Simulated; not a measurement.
## PBE against r2SCAN: NbN, uniaxial strain ε_zz = −0.47 %

The parent structure is NbN in the rock salt structure (space group Fm-3m, No. 225; a = 4.4221 Å; relaxed with 0.1 eV smearing). Axes: x, y, z lie along the cube axes.

(Cell as relaxed with PBE.)

Levels (PAW): PBE (420 eV, no SOC); r2SCAN (500 eV, no spin-orbit coupling).

Each level relaxes its own structure.

```csv
base,PBE,r2SCAN
volume per atom,10.81 Å³,10.73 Å³
lattice parameter a,4.422 Å,4.412 Å
band gap,zero,zero
```

Perturbation: uniaxial strain ε_zz = −0.47 %, all other strain components held at zero, atoms relaxed at fixed cell.

| quantity | PBE | r2SCAN |
|---|---|---|
| pressure | 1.5 GPa | 1.6 GPa |
| shortest interatomic distance | 2.201 Å | 2.196 Å |

PBE's shortest interatomic distance lies 0.005 Å above r2SCAN's (0.2 %); its pressure is slightly lower (1.5 against 1.6 GPa). Neither level is exact; r2SCAN is the comparison here, not a measurement.

No symmetry-breaking start was tried, so stability is untested.
